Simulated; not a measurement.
## Response to strain in MgSe

The reference is MgSe in the rock salt structure (space group Fm-3m, No. 225; a = 5.3913 Å). Axes: x, y, z lie along the cube axes.

Strains are applied to the cell and any free atomic positions relax; under biaxial strain the out-of-plane vector relaxes too.

Calculations: LDA, no spin-orbit coupling.

Notes on the quantities. in-plane stress: mean in-plane stress (compression positive).

```csv
change,gap character,in-plane stress,smallest direct gap,out-of-plane strain,electron mass
base,–,–,2.60 eV,–,"0.49 mₑ along k, 0.23 mₑ across (at X)"
"biaxial strain −3.00 %, plane normal [001], relaxed out of plane","indirect, Γ → X",+5.6 GPa,2.78 eV,+1.67 %,"0.47 mₑ along k, 0.24 mₑ across (at X)"
"biaxial strain −2.00 %, plane normal [001], relaxed out of plane","indirect, Γ → X",[?],2.71 eV,+1.10 %,"0.47 mₑ along k, 0.24 mₑ across (at X)"
"biaxial strain −1.50 %, plane normal [001], relaxed out of plane","indirect, Γ → X",+2.5 GPa,[?],+0.82 %,"0.48 mₑ along k, 0.24 mₑ across (at X)"
"biaxial strain −1.00 %, plane normal [001], relaxed out of plane","indirect, Γ → X",+1.6 GPa,2.65 eV,+0.54 %,"0.48 mₑ along k, 0.23 mₑ across (at X)"
"biaxial strain −0.50 %, plane normal [001], relaxed out of plane","indirect, Γ → X",+0.8 GPa,[?],+0.26 %,"0.48 mₑ along k, 0.23 mₑ across (at X)"
"biaxial strain +0.50 %, plane normal [001], relaxed out of plane","indirect, Γ → M",-0.7 GPa,2.54 eV,-0.26 %,"0.48 mₑ along k, 0.23 mₑ across (at X)"
"biaxial strain +1.00 %, plane normal [001], relaxed out of plane","indirect, Γ → M",-1.4 GPa,2.47 eV,-0.51 %,"0.47 mₑ along k, 0.24 mₑ across (at X)"
"biaxial strain +2.50 %, plane normal [001], relaxed out of plane","indirect, Γ → M",-3.2 GPa,2.29 eV,[?],"0.44 mₑ along k, 0.25 mₑ across (at X)"
"biaxial strain +3.00 %, plane normal [001], relaxed out of plane","indirect, Γ → M",-3.8 GPa,2.23 eV,-1.51 %,"0.43 mₑ along k, 0.25 mₑ across (at X)"
```

Question: What belongs in the blanks?

Answer: 
- biaxial strain −2.00 %, plane normal [001], relaxed out of plane, in-plane stress: +3.5 GPa
- biaxial strain −1.50 %, plane normal [001], relaxed out of plane, smallest direct gap: 2.68 eV
- biaxial strain −0.50 %, plane normal [001], relaxed out of plane, smallest direct gap: 2.63 eV
- biaxial strain +2.50 %, plane normal [001], relaxed out of plane, out-of-plane strain: -1.26 %

Effective masses come from finite differences of ±0.01 Å⁻¹. Along k means along the line from Γ to the band edge. No phonon test of stability was made. k-point labels in the gap column follow each cell's own Brillouin zone. In the mass column, X is the label of the unstrained cubic zone, whose X points become X and M in the strained cells.
